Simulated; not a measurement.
Defect calculation: Zn interstitial in wurtzite ZnO

The numbers are results of PBE, PAW (plane waves to 420 eV), not measurements. A supercell of 192 sites (4×2×3 repeats of a cell of 8 atoms) was used; the energies come from a 2×2×2 shifted sampling of its zone. Site at the start: void with 1O nearest, no. 2. Finite-size correction: monopole term and site-potential alignment. Dielectric constants: PBE linear response of the host. Host gap at this level: 0.74 eV. These values are not converged in cell size to better than tenths of an eV. The semilocal functional narrows the gap, so deep levels can fall outside it. Spin–orbit coupling is left out. Each state is the lowest found from its start.

Formation energies E_f are given with the Fermi level at the valence-band maximum. Chemical conditions: O-rich (Δμ(Zn) = -2.85 eV; only phases computed here count, gases as isolated molecules at 0 K); Zn-rich (Δμ(Zn) = 0.00 eV; only phases computed here count, gases as isolated molecules at 0 K). Reference phases: Zn: hcp Zn.

The name describes the start; the neighbours show where the atoms ended.

Charges with a result: +2, +1, 0. Others weren't obtained, and one of them could lie lower, also by skipping a charge.

```
charge         moment (μB)  largest move off a lattice site (Å)  neighbours of the last Zn atom of the defect at the end (Å)  image correction with alignment (eV)  E_f, O-rich (eV)  E_f, Zn-rich (eV)
------  ------------------  -----------------------------------  -----------------------------------------------------------  ------------------------------------  ----------------  -----------------
+2      not spin-polarised                                 0.32                                       O 2.02, O 2.03, O 2.03                                  0.69              2.99               0.15
+1†               quenched                                 0.32                                       O 2.03, O 2.03, O 2.03                                  0.25                 –                  –
0†      not spin-polarised                                 0.31                                       O 2.03, O 2.03, O 2.03                                  0.00                 –                  –
```

† Not settled in this cell, so no level or formation energy is given: charge +1: a level filled in part, carriers not clearly localised, level within 0.1 eV of a band edge or past it; charge 0: carriers not clearly localised, level within 0.1 eV of a band edge or past it.

Starting moments that weren't kept: charge +1 began with 1 μB and ended with 0.0.

No other site or start that was run ended lower by more than 0.1 eV.

Flagged in the runs: a host whose relaxation on this sampling wasn't shown to rest, a strain field that reaches the edge of the cell.
